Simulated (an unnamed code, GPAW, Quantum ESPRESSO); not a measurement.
# LuHO2 (Pmn2_1, 8 atoms in the cell) computed with different codes at matched settings

Self-consistent single point.

```
LuHO2
1.0
    3.35851     0.00000     0.00000
    0.00000     4.72909     0.00000
    0.00000     0.00000     5.30650
Lu H O
2 2 4
Direct
  0.00000   0.72145   0.98413
  0.50000   0.27855   0.48413
  0.50000   0.18768   0.96171
  0.00000   0.81232   0.46171
  0.50000   0.01517   0.85082
  0.00000   0.98483   0.35082
  0.00000   0.51551   0.62612
  0.50000   0.48449   0.12612
```

Shared settings, as the unnamed code writes them: kpoints.mp_grid.grid = 2 2 1; scf.occupations.method = fermi_dirac; scf.occupations.width = 0.01 eV. Potentials and cutoffs stand in the table.

```csv
code,model,pressure (GPa),largest force (eV/Å),gap on the mesh (eV),cutoff
Quantum ESPRESSO,"LDA (PZ), PSlibrary ultrasoft (LDA) pseudopotentials",-7.61,0.726,4.796,55 Ry
GPAW,"LDA (Perdew-Wang 92), GPAW PAW datasets LDA (gpaw-data 1.0.1)",–,0.518,4.291,950 eV
unnamed code,"LDA (PW92), PAW files made with PBE",-1.58,0.427,4.314,default
```

Size of the force on each atom (eV/Å): Sizes of forces hide their directions.

```csv
code,Lu1,Lu2,H3,H4,O5,O6,O7,O8
Quantum ESPRESSO,0.085,0.085,0.601,0.601,0.726,0.726,0.250,0.250
GPAW,0.094,0.094,0.518,0.518,0.412,0.412,0.025,0.025
unnamed code,0.079,0.079,0.427,0.427,0.345,0.345,0.032,0.032
```

A dash marks a value that a program does not give, or that is left out as unsure.

Gaps are read on the mesh.

On the unnamed code's run: spin-orbit coupling is off.

The spread over the programs that give each value: pressure within 6.03 GPa; largest force within 0.299 eV/Å; gap on the mesh within 0.505 eV.

The unnamed code's pressure is given at a fixed set of plane waves, as the other plane-wave codes print theirs; with its correction for the finite basis it is -0.94 GPa (the shift of 0.64 GPa shows how far the cutoff is from converged). The pressure of GPAW is left out: its cutoff lies under the one at which its stress was checked. The same LDA comes in different parametrisations, which differ slightly. Quantum ESPRESSO's potential for Lu keeps the 4f shell frozen in the core (48 valence electrons in the cell), so its distance from the others can't be put down to the code alone. In the gap, Quantum ESPRESSO (by 0.481) lies more than 0.12 eV from the median of the plane-wave programs.

On the base mesh (7 5 4) the same programs gave: the unnamed code pressure -2.22 GPa, gap on the mesh 4.341 eV; Quantum ESPRESSO pressure -8.22 GPa, gap on the mesh 4.845 eV; GPAW gap on the mesh 4.317 eV.

The values differ from the base mesh's, so the mesh still matters here: the table compares the programs at equal settings.

The starting cell comes from a database of computed structures (which also holds hypothetical and non-ambient phases and stackings), without a prior relaxation at this level.

Left out of this page: CP2K (on another mesh).

Keys are those of the unnamed code.
